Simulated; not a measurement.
Response to strain in Mg2Ge

Take Mg$_{2}$Ge in the anti-fluorite structure (space group Fm-3m, No. 225) as the base.

```xyz
3
Lattice="0.0000 3.2106 3.2106 3.2106 0.0000 3.2106 3.2106 3.2106 0.0000" Properties=species:S:1:pos:R:3 pbc="T T T"
Mg     1.6053     1.6053     1.6053
Mg     4.8159     4.8159     4.8159
Ge     0.0000     0.0000     0.0000
```

Cartesian axes are those of the cell as printed.

Strains are applied to the cell and any free atomic positions relax; under biaxial strain the out-of-plane vector relaxes too.

The values are results of PBE/PAW, no SOC, not measurements.

Notes on the quantities. pressure: mean of the normal stresses, compression positive; energy relative to the base: free energy F.

| case | pressure | shortest interatomic distance | energy relative to the base |
|---|---|---|---|
| base | 0.0 GPa | 2.780 Å | 0 meV/atom |
| biaxial strain −3.00 %, plane normal [001], relaxed out of plane | 2.7 GPa | 2.737 Å | +16 meV/atom |
| biaxial strain −2.50 %, plane normal [001], relaxed out of plane | 2.2 GPa | 2.744 Å | +11 meV/atom |
| biaxial strain −2.00 %, plane normal [001], relaxed out of plane | 1.72 GPa | 2.751 Å | +6.9 meV/atom |
| biaxial strain −1.50 %, plane normal [001], relaxed out of plane | 1.27 GPa | 2.758 Å | +3.8 meV/atom |
| biaxial strain −1.00 %, plane normal [001], relaxed out of plane | 0.83 GPa | 2.766 Å | +1.7 meV/atom |
| biaxial strain −0.50 %, plane normal [001], relaxed out of plane | 0.41 GPa | 2.773 Å | +0.4 meV/atom |
| biaxial strain +0.50 %, plane normal [001], relaxed out of plane | -0.39 GPa | 2.788 Å | +0.4 meV/atom |
| biaxial strain +1.50 %, plane normal [001], relaxed out of plane | -1.13 GPa | 2.803 Å | +3.6 meV/atom |
| biaxial strain +2.00 %, plane normal [001], relaxed out of plane | -1.5 GPa | 2.811 Å | +6.3 meV/atom |

The mesh was chosen for an insulator and is coarse for the gapless case. Stability against distortions was not tested. The final runs are not spin-polarised.
